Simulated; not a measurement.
Consider AlN in the zinc blende structure (space group F-43m, No. 216; a = 4.370 Å).

The other end (x = 1) is GaN in the zinc blende structure (space group F-43m, No. 216): 11.38 Å³/atom, gap 2.17 eV; this end may not be an ambient phase.

Level of theory: r2SCAN/PAW, no spin-orbit coupling, earlier PAW set.

Perturbation: Ga replaces 25.0 % of the Al, ordered in a cell of 8 atoms (starting symmetry R3m) and fully relaxed.

Starting cell:

```yaml
crystal:
  lattice:
    - [-2.20120, 0.00000, -2.20120]
    - [-2.20120, 2.20120, 0.00000]
    - [4.40239, 6.60359, -6.60359]
  atoms:
    - { symbol: N, position: [0.93750, 0.93750, 0.18750] }
    - { symbol: N, position: [0.18750, 0.18750, 0.43750] }
    - { symbol: N, position: [0.43750, 0.43750, 0.68750] }
    - { symbol: N, position: [0.68750, 0.68750, 0.93750] }
    - { symbol: Al, position: [0.00000, 0.00000, 0.00000] }
    - { symbol: Al, position: [0.25000, 0.25000, 0.25000] }
    - { symbol: Ga, position: [0.50000, 0.50000, 0.50000] }
    - { symbol: Al, position: [0.75000, 0.75000, 0.75000] }
```

Task: Predict the new valence-band top at Γ and mean first-shell distances.

Result: The valence-band top at Γ (three highest levels, from the VBM) amounts to 0.00, 0.00, -0.35 eV; the mean first-shell distances amounts to Al–N 1.897 Å (end compound 1.892 Å), Ga–N 1.933 Å (end compound 1.948 Å).

Each cell is one ordered arrangement of few atoms, which overstates ordering effects compared with a random alloy. Whether these cells are dynamically stable was not tested. This is not the structure that AlN has at room temperature and ambient pressure. This is not the structure that GaN has at room temperature and ambient pressure.
